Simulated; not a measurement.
SiO$_{2}$ (P3_121), PBEsol, rigid bands: N_v = 1.04e21 cm⁻³ at 300 K and a hole conductivity mass of 2.45 mₑ along z (a = (4.95, 0.00, 0.00) Å; b = (-2.47, 4.29, 0.00) Å; c = (0.00, 0.00, 5.44) Å).

### Question
For 1e17 holes per cm³ at 300 K, place the Fermi level, estimate the Seebeck coefficient of a parabolic band with constant τ, and give mobility and conductivity for τ = 10 fs.

### Answer
The level lies k_BT ln(N_v/p) = 0.239 eV above the valence-band maximum. S ≈ +(k_B/e)[ln(N_v/p) + 5/2] = 1012 μV/K, against 1015 μV/K from the full bands (mean over directions). μ = eτ/m = 7.18 cm²/(V·s) and σ = peμ = 0.115 S/cm. τ is assumed, not computed.

Band transport and this doping are assumed; polarons and phonon drag are left out. Spin-orbit coupling is left out; where it splits the top of the valence band, N_v and the p-type Seebeck coefficient come out somewhat high without it.
